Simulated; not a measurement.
Mn on a Pt site (middle of the slab) in a 3x3 cell of the 1x1 (111) surface of fcc Pt

All values below come from PBE (plane waves to 420 eV, PAW).

Set-up: 36 atoms, 6.9 Å thick at the start (thin: gaps and levels are the slab's own); mesh 4x4x1; 0.1 eV smearing; dipole correction on; 9 atoms held, the rest relaxed; held to the start's symmetry, so lower structures may exist; spin-polarised, no spin-orbit, no U.

formation energy against fcc-type Mn, layered antiferromagnet, fcc Pt: -1.72 eV
work function of the top face: 5.68 eV
change of the work function: -0.002 eV
change of the step from the bottom to the top vacuum level, against the clean slab: 0.053 eV
energy released by relaxation: 0.10 eV
magnetic moment of the cell: 4.95 μB
largest move of any atom (the Mn itself), from the clean slab's sites: 0.07 Å
